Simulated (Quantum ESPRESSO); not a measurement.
# Worked example: self-consistent single point of CaC2 (I4/mmm, 3 atoms in the cell) in Quantum ESPRESSO

Computed with LDA (PZ), GBRV 1.5 ultrasoft (LDA) pseudopotentials (plane waves; Quantum ESPRESSO).

Input:

```fortran
&control
  calculation = 'scf'
  outdir = './work'
  pseudo_dir = './'
  verbosity = 'high'
  tprnfor = .true.
  tstress = .true.
/
&system
  ibrav = 7
  A = 3.887942000
  C = 6.436242000
  nat = 3
  ntyp = 2
  ecutwfc = 40
  ecutrho = 200
  occupations = 'smearing'
  smearing = 'fermi-dirac'
  degauss = 0.0036749
/
&electrons
  conv_thr = 1.0d-9
  mixing_beta = 0.3
/
ATOMIC_SPECIES
Ca    40.0780  ca_lda_v1.uspp.F.UPF
C     12.0110  c_lda_v1.2.uspp.F.UPF
ATOMIC_POSITIONS angstrom
Ca    0.000000000    0.000000000    0.000000000
C     0.000000000    0.000000000    3.848164729
C     0.000000000    0.000000000    2.588077271
K_POINTS automatic
8 8 8  0 0 0
```

Log, with long lists cut:

```
     G-vector sticks info
     --------------------
     sticks:   dense  smooth     PW     G-vecs:    dense   smooth      PW
     Sum         827     667    233                15679    11245    2367

     bravais-lattice index     =            7
     lattice parameter (alat)  =       7.3471  a.u.
     unit-cell volume          =     328.2755 (a.u.)^3
     number of atoms/cell      =            3
     number of atomic types    =            2
     number of electrons       =        18.00
     number of Kohn-Sham states=           13
     kinetic-energy cutoff     =      40.0000  Ry
     charge density cutoff     =     200.0000  Ry
     scf convergence threshold =      1.0E-09
     mixing beta               =       0.3000
     number of iterations used =            8  plain     mixing
     Exchange-correlation= SLA  PZ   NOGX NOGC
                           (   1   1   0   0   0   0   0)

     crystal axes: (cart. coord. in units of alat)
               a(1) = (   0.500000  -0.500000   0.827718 )
               a(2) = (   0.500000   0.500000   0.827718 )
               a(3) = (  -0.500000  -0.500000   0.827718 )

     reciprocal axes: (cart. coord. in units 2 pi/alat)
               b(1) = (  1.000000 -1.000000  0.000000 )
               b(2) = (  0.000000  1.000000  0.604070 )
               b(3) = ( -1.000000  0.000000  0.604070 )

     ./ca_lda_v1.uspp.F.UPF
     Pseudo is Ultrasoft + core correction, Zval = 10.0
     Using radial grid of  845 points,  6 beta functions with:
     Q(r) pseudized with  8 coefficients,  rinner =    1.500   1.500   1.500
                                                       1.500   1.500

     ./c_lda_v1.2.uspp.F.UPF
     Pseudo is Ultrasoft + core correction, Zval =  4.0
     Using radial grid of  721 points,  4 beta functions with:
     Q(r) pseudized with  8 coefficients,  rinner =    1.100   1.100   1.100

     atomic species   valence    mass     pseudopotential
     Ca               10.00    40.07800     Ca( 1.00)
     C                 4.00    12.01100     C ( 1.00)

     16 Sym. Ops., with inversion, found

     point group D_4h(4/mmm)
     there are 10 classes
   Cartesian axes

     site n.     atom                  positions (alat units)
         1        Ca     tau(   1) = (   0.0000000   0.0000000   0.0000000  )
         2        C      tau(   2) = (   0.0000000   0.0000000   0.9897691  )
         3        C      tau(   3) = (   0.0000000   0.0000000   0.6656677  )

   Crystallographic axes

     site n.     atom                  positions (cryst. coord.)
         1        Ca     tau(   1) = (  0.0000000  0.0000000  0.0000000  )
         2        C      tau(   2) = (  0.0000000  0.5978900  0.5978900  )
         3        C      tau(   3) = (  0.0000000  0.4021100  0.4021100  )

     number of k points=    59  Fermi-Dirac smearing, width (Ry)=  0.0037
                       cart. coord. in units 2pi/alat
        k(    1) = (   0.0000000   0.0000000   0.0000000), wk =   0.0039062
        k(    2) = (  -0.1250000   0.0000000   0.0755088), wk =   0.0312500
        k(    3) = (  -0.2500000   0.0000000   0.1510176), wk =   0.0312500
   [... 56 lines left out ...]

     Dense  grid:    15679 G-vectors     FFT dimensions: (  36,  36,  36)

     Smooth grid:    11245 G-vectors     FFT dimensions: (  36,  36,  36)

     Initial potential from superposition of free atoms

     starting charge      17.9952, renormalised to      18.0000

     Self-consistent Calculation

     iteration #  1     ecut=    40.00 Ry     beta= 0.30
     Davidson diagonalization with overlap

---- Real-time Memory Report at c_bands before calling an iterative solver
            95 MiB given to the printing process from OS
            34 MiB allocation reported by mallinfo(arena+hblkhd)
------------------
     ethr =  1.00E-02,  avg # of iterations =  2.0

     total energy              =     -97.92770059 Ry
     estimated scf accuracy    <       0.51390209 Ry

     iteration #  2     ecut=    40.00 Ry     beta= 0.30
     Davidson diagonalization with overlap

---- Real-time Memory Report at c_bands before calling an iterative solver
           124 MiB given to the printing process from OS
            48 MiB allocation reported by mallinfo(arena+hblkhd)
------------------
     ethr =  2.86E-03,  avg # of iterations =  2.0

     total energy              =     -97.92009957 Ry
     estimated scf accuracy    <       0.08864550 Ry

     iteration #  3     ecut=    40.00 Ry     beta= 0.30
     Davidson diagonalization with overlap

---- Real-time Memory Report at c_bands before calling an iterative solver
           126 MiB given to the printing process from OS
            49 MiB allocation reported by mallinfo(arena+hblkhd)
------------------
     ethr =  4.92E-04,  avg # of iterations =  4.1

     total energy              =     -97.93780905 Ry
     estimated scf accuracy    <       0.00932097 Ry

   [... 8 blocks of this kind left out ...]

     iteration # 12     ecut=    40.00 Ry     beta= 0.30
     Davidson diagonalization with overlap

---- Real-time Memory Report at c_bands before calling an iterative solver
           129 MiB given to the printing process from OS
            51 MiB allocation reported by mallinfo(arena+hblkhd)
------------------
     ethr =  1.57E-11,  avg # of iterations =  3.9

     total energy              =     -97.93932444 Ry
     estimated scf accuracy    <       0.00000001 Ry

     iteration # 13     ecut=    40.00 Ry     beta= 0.30
     Davidson diagonalization with overlap

---- Real-time Memory Report at c_bands before calling an iterative solver
           129 MiB given to the printing process from OS
            51 MiB allocation reported by mallinfo(arena+hblkhd)
------------------
     ethr =  1.57E-11,  avg # of iterations =  3.7

     End of self-consistent calculation

          k = 0.0000 0.0000 0.0000 (  1413 PWs)   bands (ev):

   -34.0449 -15.2929 -15.2929 -15.1786  -8.1275   1.8634   2.4753   3.6103
     3.6103   7.6926   7.6926   8.7736   9.6023

     occupation numbers
     1.0000   1.0000   1.0000   1.0000   1.0000   1.0000   1.0000   1.0000
     1.0000   0.0000   0.0000   0.0000   0.0000

          k =-0.1250 0.0000 0.0755 (  1400 PWs)   bands (ev):

   -34.0434 -15.3147 -15.2924 -15.1846  -8.0641   1.5049   2.7057   3.4642
     3.4750   7.8090   7.9183   8.9745   9.9402

     occupation numbers
     1.0000   1.0000   1.0000   1.0000   1.0000   1.0000   1.0000   1.0000
     1.0000   0.0000   0.0000   0.0000   0.0000

   [... 57 blocks of this kind left out ...]

     the Fermi energy is     5.1898 ev

!    total energy              =     -97.93932444 Ry
     estimated scf accuracy    <          8.6E-12 Ry
     smearing contrib. (-TS)   =      -0.00000001 Ry
     internal energy E=F+TS    =     -97.93932443 Ry

     The total energy is F=E-TS. E is the sum of the following terms:
     one-electron contribution =     -31.44817404 Ry
     hartree contribution      =      21.19354369 Ry
     xc contribution           =     -18.70875878 Ry
     ewald contribution        =     -68.97593530 Ry

     convergence has been achieved in  13 iterations

     Forces acting on atoms (cartesian axes, Ry/au):

     atom    1 type  1   force =    -0.00000000    0.00000000    0.00000000
     atom    2 type  2   force =     0.00000000    0.00000000   -0.00694671
     atom    3 type  2   force =     0.00000000   -0.00000000    0.00694671

     Total force =     0.009824     Total SCF correction =     0.000004

          total   stress  (Ry/bohr**3)                   (kbar)     P=      -56.41
  -0.00031935   0.00000000  -0.00000000          -46.98        0.00       -0.00
   0.00000000  -0.00031935  -0.00000000            0.00      -46.98       -0.00
   0.00000000  -0.00000000  -0.00051170            0.00       -0.00      -75.27

   JOB DONE.
```

The run converged in 13 iterations.

The starting cell comes from a database of computed structures (which also holds hypothetical and non-ambient phases and stackings), without a prior relaxation at this level. Its lattice was rescaled by up to half a per cent. With a pressure of about -6 GPa the cell is away from its equilibrium volume at this level.
